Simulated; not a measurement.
Consider a periodic stack without vacuum, hcp Zr (0 0 1) on wurtzite ZnO (1 0 0) (film strained to the substrate, started from cuts of the bulks and a machine-learned relaxation; slabs Zn10O10 and Zr8, which can lie off the formulas): substrate slab Zn10O10, film Zr8, surface cells [[0, 1], [-1, 0]] and [[-1, 1], [-1, -1]], film strained by -5.4 and +1.5 %, outermost planes OZn/OZn and Zr/Zr as cut, which need not be the usual terminations and can put a slab off its formula. Its start:

```yaml
crystal:
  lattice:
    - [5.29379, 0.00000, -0.02401]
    - [0.00000, 3.27949, 0.08846]
    - [0.32304, 0.70372, 25.25517]
  atoms:
    - { symbol: Zn, position: [0.52916, 0.55476, 0.08895] }
    - { symbol: Zn, position: [0.99391, 0.07261, 0.03762] }
    - { symbol: O, position: [0.90371, 0.55929, 0.08561] }
    - { symbol: O, position: [0.40870, 0.07156, 0.05193] }
    - { symbol: Zn, position: [0.52102, 0.01891, 0.20049] }
    - { symbol: Zn, position: [0.02220, 0.53639, 0.16070] }
    - { symbol: O, position: [0.89961, 0.02012, 0.19882] }
    - { symbol: O, position: [0.40045, 0.53453, 0.16292] }
    - { symbol: Zn, position: [0.51717, 0.46981, 0.31371] }
    - { symbol: Zn, position: [0.01847, 0.98641, 0.27398] }
    - { symbol: O, position: [0.89631, 0.47037, 0.31196] }
    - { symbol: O, position: [0.39740, 0.98571, 0.27583] }
    - { symbol: Zn, position: [0.51388, 0.92065, 0.42700] }
    - { symbol: Zn, position: [0.01503, 0.43699, 0.38726] }
    - { symbol: O, position: [0.89230, 0.92116, 0.42501] }
    - { symbol: O, position: [0.39352, 0.43667, 0.38894] }
    - { symbol: Zn, position: [0.47792, 0.37280, 0.55014] }
    - { symbol: Zn, position: [0.01720, 0.89588, 0.49880] }
    - { symbol: O, position: [0.89518, 0.37972, 0.53599] }
    - { symbol: O, position: [0.39136, 0.89501, 0.50225] }
    - { symbol: Zr, position: [0.47471, 0.83020, 0.64983] }
    - { symbol: Zr, position: [0.97049, 0.34056, 0.61785] }
    - { symbol: Zr, position: [0.99765, 0.77080, 0.72238] }
    - { symbol: Zr, position: [0.50711, 0.26515, 0.75539] }
    - { symbol: Zr, position: [0.51501, 0.68092, 0.86565] }
    - { symbol: Zr, position: [0.01863, 0.18402, 0.83239] }
    - { symbol: Zr, position: [0.99567, 0.61511, 0.93796] }
    - { symbol: Zr, position: [0.49043, 0.10722, 0.97018] }
```

The start was prepared with a machine-learned potential, and the result is one local minimum, with the in-plane cell held and forces under 0.04 eV/Å; the film can end far from its bulk form.

These are PBE (plane waves to 420 eV, PAW) values and carry that method's errors. Spin–orbit coupling is left out; the runs are not spin-polarised; PBE gaps are too small against experiment. Its k-point mesh 6×9×1, Fermi–Dirac width 0.05 eV.

### Question
Predict the relaxed interface.

### Answer
```
Property                                                                                                                                                                               Value
--------------------------------------------------------------------------------  ----------------------------------------------------------------------------------------------------------
interface area                                                                                                                                                                       17.4 Å²
period                                                                                                                                                                               25.33 Å
heights between the nearest atoms of the two slabs at the two interfaces                                                                                                     1.58 and 1.58 Å
Zn–Zr contacts across the interfaces within 1.22 times the sum of covalent radii                                                                                             12, mean 3.18 Å
O–Zr contacts across the interfaces within 1.22 times the sum of covalent radii                                                                                               2, mean 1.99 Å
estimate of the barrier                                                           withheld, since the Fermi level falls at or inside a band of the host, which a slab this thin can't settle
```
